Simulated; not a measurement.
An H-capped Ge nanowire along [100], 9 atoms a period besides the caps, off equilibrium:

```xyz
21
Lattice="19.0000 0.0000 0.0000 0.0000 19.0000 0.0000 0.0000 0.0000 5.7600" Properties=species:S:1:pos:R:3 pbc="T T T"
Ge     6.6200     9.5000     2.8800
Ge     8.0600     8.0600     1.4400
Ge     8.0600    10.9400     4.3200
Ge     9.5000     6.6200     2.8800
Ge     9.5000     9.5000     0.0000
Ge     9.5000    12.3800     2.8800
Ge    10.9400     8.0600     4.3200
Ge    10.9400    10.9400     1.4400
Ge    12.3800     9.5000     2.8800
H      5.7309     8.6109     3.7691
H      5.7309    10.3891     1.9909
H      7.1709     7.1709     0.5509
H      7.1709    11.8291     5.2091
H      8.6109     5.7309     3.7691
H     10.3891     5.7309     1.9909
H      8.6109    13.2691     1.9909
H     10.3891    13.2691     3.7691
H     11.8291     7.1709     5.2091
H     11.8291    11.8291     0.5509
H     13.2691     8.6109     1.9909
H     13.2691    10.3891     3.7691
```

Method: PBE (plane waves to 420 eV, PAW). Mesh 1×1×6. No spin polarisation. Periodic along z alone, with about 11 Å of vacuum beside it. An idealised model, cut from the bulk lattice. Values not marked SOC lack spin–orbit coupling. Fermi–Dirac width 0.02 eV.

Task: What forces act on the atoms (eV/Å, in the order given)?

Result: 
```json
[
 {"atom": "Ge1", "Fx": "0.566", "Fy": "0.000", "Fz": "0.000"},
 {"atom": "Ge2", "Fx": "0.297", "Fy": "0.297", "Fz": "0.439"},
 {"atom": "Ge3", "Fx": "0.297", "Fy": "-0.297", "Fz": "-0.439"},
 {"atom": "Ge4", "Fx": "0.000", "Fy": "0.566", "Fz": "0.000"},
 {"atom": "Ge5", "Fx": "0.000", "Fy": "0.000", "Fz": "0.000"},
 {"atom": "Ge6", "Fx": "0.000", "Fy": "-0.566", "Fz": "0.000"},
 {"atom": "Ge7", "Fx": "-0.297", "Fy": "0.297", "Fz": "-0.439"},
 {"atom": "Ge8", "Fx": "-0.297", "Fy": "-0.297", "Fz": "0.439"},
 {"atom": "Ge9", "Fx": "-0.566", "Fy": "0.000", "Fz": "0.000"},
 {"atom": "H10", "Fx": "-0.105", "Fy": "-0.035", "Fz": "0.038"},
 {"atom": "H11", "Fx": "-0.105", "Fy": "0.035", "Fz": "-0.038"},
 {"atom": "H12", "Fx": "-0.109", "Fy": "-0.109", "Fz": "-0.129"},
 {"atom": "H13", "Fx": "-0.109", "Fy": "0.109", "Fz": "0.129"},
 {"atom": "H14", "Fx": "-0.035", "Fy": "-0.105", "Fz": "0.038"},
 {"atom": "H15", "Fx": "0.035", "Fy": "-0.105", "Fz": "-0.038"},
 {"atom": "H16", "Fx": "-0.035", "Fy": "0.105", "Fz": "-0.038"},
 {"atom": "H17", "Fx": "0.035", "Fy": "0.105", "Fz": "0.038"},
 {"atom": "H18", "Fx": "0.109", "Fy": "-0.109", "Fz": "0.129"},
 {"atom": "H19", "Fx": "0.109", "Fy": "0.109", "Fz": "-0.129"},
 {"atom": "H20", "Fx": "0.105", "Fy": "-0.035", "Fz": "-0.038"},
 {"atom": "H21", "Fx": "0.105", "Fy": "0.035", "Fz": "0.038"}
]
```
